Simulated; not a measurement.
## A constructed model of the (110) surface of bcc W, p(2x2), one W adatom (bottom of the slab: a bare face, its two planes held)

Calculation: PBE (plane waves to 420 eV, PAW).

Model: 25-atom slab, 14.2 Å thick at the start with caps and adatoms, 7x7x1 mesh, Fermi-Dirac 0.1 eV, dipole correction, 8 atoms held, the rest relaxed; symmetry of the start imposed; no spin, no spin-orbit, no U. In PBE it lies 0.11 eV a 1x1 cell over the lowest computed structure of the same composition (one added row of W in 4).

work function of the top face: 3.30 eV
energy released by relaxation: 5.79 eV a p(2x2) cell (from a start with the adatom 1.18 Å above its relaxed height, so not a property of the surface)
cost: about 30 core-minutes (a rough figure)
